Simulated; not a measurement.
# Several settings converged on a (100) slab of YN (cut from a parent of space group no. 225; 8 atoms in the cell)

```
YN
1.0
    3.43343     0.00000     0.00000
   -3.43343     3.43343     0.00000
    0.00000     0.00000    21.28339
N Y
4 4
Direct
  0.00000   0.00000   0.32889
  0.00000   0.50000   0.44296
  0.00000   0.00000   0.55703
  0.00000   0.50000   0.67110
  0.00000   0.00000   0.44296
  0.00000   0.50000   0.32889
  0.00000   0.00000   0.67110
  0.00000   0.50000   0.55703
```

Base method: PBE, PAW files (plane waves).

Base settings: basis.ecutwfc = 420 eV; kpoints.mp_grid.grid = 9 9 1; hamiltonian.xc = pbe; hamiltonian.pseudopotentials = {kind: paw} (the program's default PAW files); scf.occupations.method = fermi_dirac; scf.occupations.width = 0.01 eV.

The count of work is k-points × plane waves × bands × iterations; it is no time. 

**The vacuum**

The mesh stays at the base's, so the ladder's end is converged at best in this setting alone.

Only quantities that move along the ladder and can be compared are tabulated.

| vacuum between outermost atoms (Å) | free energy less the last step's (meV/atom) | largest difference of a force vector from the last step's (eV/Å) | gap on the mesh (eV) | count of work / last |
|---|---|---|---|---|
| 3.0 | -94.01 | 0.710 | 0.187 | 0.23 |
| 4.0 | -16.75 | 0.235 | 0.213 | 0.23 |
| 5.0 | 0.98 | 0.083 | 0.208 | 0.27 |
| 6.0 | 1.93 | 0.044 | 0.203 | 0.32 |
| 7.0 | 1.01 | 0.025 | 0.200 | 0.35 |
| 8.0 | 0.42 | 0.012 | 0.198 | 0.37 |
| 10.0 | 0.06 | 0.002 | 0.197 | 0.43 |
| 12.0 | 0.00 | 0.000 | 0.197 | 0.47 |
| 14.0 | -0.01 | 0.000 | 0.197 | 0.52 |
| 17.0 | -0.01 | 0.000 | 0.197 | 0.60 |
| 20.0 | 0.00 | 0.000 | 0.197 | 0.67 |
| 25.0 | 0.00 | 0.000 | 0.197 | 0.79 |
| 30.0 | 0.00 | 0.000 | 0.197 | 1.0 |

Smallest vacuum between outermost atoms (Å) that holds the forces within 0.01 eV/Å of the last step, with all finer ones: 10.0, at 0.43 of the last step's count of work; the step before is off by 0.012 eV/Å.

Smallest vacuum between outermost atoms (Å) that holds the free energy within 0.5 meV/atom of the last step, with all finer ones: 8.0, at 0.37 of the last step's count of work; the step before is off by 1.0 meV/atom.

**The plane-wave cutoff**

The mesh stays at the base's, so the ladder's end is converged at best in this setting alone.

Only quantities that move along the ladder and can be compared are tabulated.

| basis.ecutwfc | free energy less the last step's (meV/atom) | largest difference of a force vector from the last step's (eV/Å) | gap on the mesh (eV) | count of work / last |
|---|---|---|---|---|
| 210 eV | 1377.23 | 0.048 | 0.064 | 0.12 |
| 250 eV | 439.45 | 0.074 | 0.154 | 0.16 |
| 295 eV | 114.43 | 0.010 | 0.201 | 0.21 |
| 355 eV | 16.78 | 0.003 | 0.197 | 0.28 |
| 420 eV | 1.35 | 0.000 | 0.197 | 0.35 |
| 505 eV | 0.30 | 0.000 | 0.197 | 0.46 |
| 630 eV | 0.10 | 0.000 | 0.197 | 0.64 |
| 840 eV | 0.00 | 0.000 | 0.197 | 1.0 |

Coarsest basis.ecutwfc that holds the free energy within 5 meV/atom of the last step, with all finer ones: 420 eV, at 0.35 of the last step's count of work; the step before is off by 17 meV/atom.

Coarsest basis.ecutwfc that holds the forces within 0.02 eV/Å of the last step, with all finer ones: 295 eV, at 0.21 of the last step's count of work; the step before is off by 0.074 eV/Å.

Coarsest basis.ecutwfc that holds the gap on the mesh within 0.05 eV of the last step, with all finer ones: 250 eV, at 0.16 of the last step's count of work; the step before is off by 0.13 eV.

On the base run: the starting cell has typed, rounded lattice constants, without a prior relaxation at this level. The slab is cut from that crystal, and its faces are unrelaxed. Its lattice was rescaled by up to half a per cent. Spin polarisation is off, though cut faces can carry moments; a gap of a slab can lie between surface states.

Left out of this page: 1 run of the series outside the window shown, repeating another row's setting, or not comparable.

Keys are those of the program.
